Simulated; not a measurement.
Cost and result by functional for the surface energy of the (001) surface of C49 TiSi2 in its 1x1 cell (cut with top plane 2 Si + Ti, bottom plane 2 Si + Ti), outermost plane spacing 1.79 Å in the ideal cut, in the program (plane waves, PAW). Single points on the PBE structure, on one kind of machine; costs are rough ratios of the slab run's core time (references not counted) to the cheapest single point. r2SCAN's cost holds its higher cutoff (500 against 420 eV). Differences are taken against r2SCAN for comparison alone: no measured value is at hand, so the table doesn't rank accuracy.

Set-up: 21 atoms, Si14Ti7, 10.7 Å thick at the start; mesh 11x6x1; 0.1 eV smearing; dipole correction on; all atoms relaxed; held to the part of the start's symmetry that mesh and held atoms allow; no spin, no spin-orbit, no U. These notes are the PBE run's.

```json
[
 {"functional": "RPBE", "relative cost": "1", "surface energy (J/m²)": "1.38", "less r2SCAN (J/m²)": "-0.28"},
 {"functional": "LDA", "relative cost": "1", "surface energy (J/m²)": "1.93", "less r2SCAN (J/m²)": "0.27"},
 {"functional": "PBEsol", "relative cost": "1", "surface energy (J/m²)": "1.82", "less r2SCAN (J/m²)": "0.17"},
 {"functional": "r2SCAN", "relative cost": "2", "surface energy (J/m²)": "1.66", "less r2SCAN (J/m²)": "0.00"},
 {"functional": "PBE (the relaxed run's value)", "relative cost": "–", "surface energy (J/m²)": "1.56", "less r2SCAN (J/m²)": "-0.10"}
]
```

The values span 0.55 J/m², while the single points' costs differ by a factor of roughly 2. Differences are of unrounded values.

The program is a code for electronic structure.
